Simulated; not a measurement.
A 30-atom cell of Sc vacancy + Al vacancy in Al3Sc (Pm-3m), charge 0, off equilibrium (a step of a relaxation). Method: PBE, PAW (plane waves to 420 eV). 5×5×5 Γ-centred k-points, no spin polarisation. The relaxation began from host sites. No random moves were made, so the site's symmetry is held.

```
30
Lattice="8.212 0.000 0.000 0.000 8.212 0.000 0.000 0.000 8.212" Properties=species:S:1:pos:R:3 pbc="T T T"
Al     2.053     0.000     2.053
Al     2.053     2.053     0.000
Sc     0.000     0.000     4.106
Al     0.000     2.053     6.159
Al     2.053     0.000     6.159
Al     2.053     2.053     4.106
Sc     0.000     4.106     0.000
Al     0.000     6.159     2.053
Al     2.053     4.106     2.053
Al     2.053     6.159     0.000
Sc     0.000     4.106     4.106
Al     0.000     6.159     6.159
Al     2.053     4.106     6.159
Al     2.053     6.159     4.106
Sc     4.106     0.000     0.000
Al     4.106     2.053     2.053
Al     6.159     0.000     2.053
Al     6.159     2.053     0.000
Sc     4.106     0.000     4.106
Al     4.106     2.053     6.159
Al     6.159     0.000     6.159
Al     6.159     2.053     4.106
Sc     4.106     4.106     0.000
Al     4.106     6.159     2.053
Al     6.159     4.106     2.053
Al     6.159     6.159     0.000
Sc     4.106     4.106     4.106
Al     4.106     6.159     6.159
Al     6.159     4.106     6.159
Al     6.159     6.159     4.106
```

Problem. Which atoms (counted from 1) feel the largest forces, and how much energy is released by the end of this relaxation?

Solution. 
```json
[
 {"atom": "Al12", "Fx": "0.00", "Fy": "0.38", "Fz": "0.38", "size (eV/Å)": "0.54"},
 {"atom": "Al4", "Fx": "0.00", "Fy": "-0.33", "Fz": "0.35", "size (eV/Å)": "0.48"},
 {"atom": "Al8", "Fx": "0.00", "Fy": "0.35", "Fz": "-0.33", "size (eV/Å)": "0.48"}
]
```
Relaxation lowers the energy by 0.21 eV.
